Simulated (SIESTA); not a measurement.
Input and output of a self-consistent single point for TaOs₃ (Pm-3m, 4 atoms in the cell) (SIESTA).

Method: GGA PBEsol, numerical atomic orbitals DZP, PseudoDojo PBEsol standard norm-conserving potentials (rewritten from UPF to PSML) (SIESTA).

```
CELL_PARAMETERS angstrom
      3.91497     0.00000     0.00000
      0.00000     3.91497     0.00000
      0.00000     0.00000     3.91497
ATOMIC_POSITIONS crystal
  Ta 0.00000 0.00000 0.00000
  Os 0.00000 0.50000 0.50000
  Os 0.50000 0.00000 0.50000
  Os 0.50000 0.50000 0.00000
```

Reference input (self-consistent single point, DFT, GGA PBEsol, numerical atomic orbitals DZP, PseudoDojo PBEsol standard norm-conserving potentials (rewritten from UPF to PSML)): XC.functional = GGA; XC.authors = PBEsol; potentials = PseudoDojo PBEsol standard; PAO.BasisSize = DZP; PAO.EnergyShift = 0.005 Ry; MeshCutoff = 350 Ry; kgrid.MonkhorstPack = 7 7 7; OccupationFunction = FD; ElectronicTemperature = 100 meV; MaxSCFIterations = 150; SCF.Mixer.Method = Broyden; SCF.Mixer.Weight = 0.25. This run's input differs from it in these lines:

```diff
@@ -30,5 +30,5 @@
 %block kgrid.MonkhorstPack
-    7   0   0  0.0
-    0   7   0  0.0
-    0   0   7  0.0
+    3   0   0  0.0
+    0   3   0  0.0
+    0   0   3  0.0
 %endblock kgrid.MonkhorstPack
```

Log, with long lists cut:

```
        iscf     Eharris(eV)        E_KS(eV)     FreeEng(eV)     dDmax    Ef(eV) dHmax(eV)
   scf:    1   -10000.139189   -10025.916702   -10025.985325  1.162938 -3.653165  4.810908
   scf:    2   -10028.338014   -10027.275997   -10027.349839  0.242914 -4.097955  3.664671
   scf:    3   -10028.271861   -10027.847929   -10027.925554  0.220775 -4.402272  0.904970
   scf:    4   -10027.947189   -10027.913017   -10027.992611  0.088306 -4.571581  0.057792
   scf:    5   -10027.920701   -10027.917151   -10027.993417  0.013752 -4.571850  0.024650
   [... 141 lines left out ...]
   scf:  147   -10027.915737   -10027.915737   -10027.993502  0.000085 -4.579981  0.000906
   scf:  148   -10027.915737   -10027.915737   -10027.993502  0.000085 -4.579981  0.000968
   scf:  149   -10027.915737   -10027.915737   -10027.993502  0.000116 -4.579981  0.001255
   scf:  150   -10027.915737   -10027.915737   -10027.993502  0.000138 -4.579981  0.001399
SCF_NOT_CONV: SCF did not converge in maximum number of steps (required).
SCF_NOT_CONV: SCF did not converge in maximum number of steps (required).
Geom step, scf iteration, dDmax, dHmax:    0   150      0.000138     0.000103
Geom step, scf iteration, dDmax, dHmax:    0   150      0.000138     0.000103

ABNORMAL_TERMINATION
ABNORMAL_TERMINATION
Stopping Program from Node:    0
Stopping Program from Node:    0
```

The run ended unconverged after 150 iterations. 

The starting cell comes from a database of computed structures (which also holds hypothetical and non-ambient phases and stackings), without a prior relaxation at this level. Values carry the incompleteness of an atom-centred basis.

Cost on one core of a shared machine: roughly 4 min.
